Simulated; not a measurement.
Input and output of a self-consistent single point for the (100) slab of Ti3Al (cut from a parent of space group no. 194; 16 atoms in the cell) (unnamed code).

Method: PBE, PAW files (plane waves; the unnamed code).

```
AlTi3
1.0
    4.67361     0.00000     0.00000
    0.00000     5.80115     0.00000
    0.00000     0.00000    22.26190
Ti Al
12 4
Direct
  0.25000   0.24485   0.46197
  0.75000   0.25515   0.31444
  0.75000   0.74485   0.31444
  0.25000   0.75515   0.46197
  0.25000   0.00000   0.35247
  0.75000   0.50000   0.42394
  0.25000   0.74485   0.68556
  0.75000   0.75515   0.53804
  0.75000   0.24485   0.53804
  0.25000   0.25515   0.68556
  0.25000   0.50000   0.57607
  0.75000   0.00000   0.64753
  0.25000   0.50000   0.35094
  0.75000   0.00000   0.42547
  0.25000   0.00000   0.57453
  0.75000   0.50000   0.64906
```

Reference input (self-consistent single point, DFT, PBE, plane waves, PAW files): basis.ecutwfc = 420 eV; kpoints.mp_grid.grid = 9 7 1; hamiltonian.xc = pbe; hamiltonian.pseudopotentials = {kind: paw} (the program's default PAW files); scf.occupations.method = fermi_dirac; scf.occupations.width = 0.1 eV. This run's input differs from it in these lines:

Unnamed-code input:
```diff
@@ -30,3 +30,3 @@
 scf:
-  occupations: { method: fermi_dirac, width: 0.1 }
+  occupations: { method: cold, width: 0.05 }
 output:
```

Output (repeated stretches shortened):

```
SCF iter   1: F=—  HF=-32154.630179 eV  |F-HF|=—  |Δ(HF+E_count)|=         —  Δρ=5.32e-2  dr2=1.92e2  ethr=3.10e-3  ⟨swp⟩=11.2  Hψ=9471  notcnv=0
all-band conjugate gradients solve this SCF's bands
preconditioner: auto → LDOS
SCF iter   2: F=—  HF=-32159.043364 eV  |F-HF|=—  |Δ(HF+E_count)|=    4.41e0  S|Δr|=    0.00e0  Δρ=9.47e-2  dr2=5.87e2  ethr=3.10e-3  ⟨swp⟩=10.9  Hψ=10673  notcnv=0  defer=167  recentre
   [... lines left out ...]
SCF iter  13: F=—  HF=-32143.372185 eV  |F-HF|=—  |Δ(HF+E_count)|=   1.06e-5  S|Δr|=    0.00e0  Δρ=1.66e-5  dr2=2.70e-6  ethr=7.96e-9  ⟨swp⟩=2.0  Hψ=2238  notcnv=0  defer=126
SCF iter  14: F=—  HF=-32143.372188 eV  |F-HF|=—  |Δ(HF+E_count)|=   3.33e-6  S|Δr|=    0.00e0  Δρ=7.69e-6  dr2=4.10e-7  ethr=1.73e-9  ⟨swp⟩=2.2  Hψ=2316  notcnv=0  defer=126
SCF iter  15: F=-32143.372189 eV  HF=-32143.372189 eV  |F-HF|=1.66e-7  |Δ(HF+E_count)|=   7.42e-7  S|Δr|=    0.00e0  Δρ=3.09e-6  dr2=5.64e-8  ethr=6.41e-11  ⟨swp⟩=23.3  Hψ=11280  notcnv=0
SCF 1 converged in 15 iterations: F = -32143.372189 eV  dr2 = 5.64e-8
Stability not checked (fill_not_monotonic)
Free energy (F): -32143.372189 eV
Internal energy: -32143.364051 eV  (E = F + TS)
E sigma→0 (E₀):  -32143.369476 eV
Entropy (-TS):   -0.008138 eV (-0.509 meV/atom)
Fermi energy:    3.630651 eV
--- Forces (eV/Å), atoms counted from 1 ---
  atom   1  Ti     0.00000000    -0.08015068    -0.10693498
  atom   2  Ti     0.00000000    -0.31142603     0.47497871
  atom   3  Ti     0.00000000     0.31142603     0.47497871
  atom   4  Ti     0.00000000     0.08015068    -0.10693498
   [... lines left out ...]
  atom  16  Al     0.00000000     0.00000000     0.41048424
--- Stress (GPa, compression-positive) ---
       -2.583313       0.000000       0.000000
        0.000000      -2.320047       0.000000
        0.000000       0.000000      -1.125434
  P = ⅓ Tr σ = -2.0096 GPa (-20.096 kbar)
  The stress holds the Pulay correction. Without it, at fixed plane waves, as pw.x and ABINIT print it: P = -2.0267 GPa
```

The run converged in 15 iterations. Against the reference run the free energy goes up by 22.3 meV/atom and the largest force goes from 0.584 to 0.568 eV/Å.

The starting cell comes from a database of computed structures (which also holds hypothetical and non-ambient phases and stackings), without a prior relaxation at this level. The slab is cut from that crystal, and its faces are unrelaxed. Its lattice was rescaled in the plane by a random factor within 2.5 % of one. Spin polarisation is off.

Cost on one core of a shared machine: roughly 70 s.
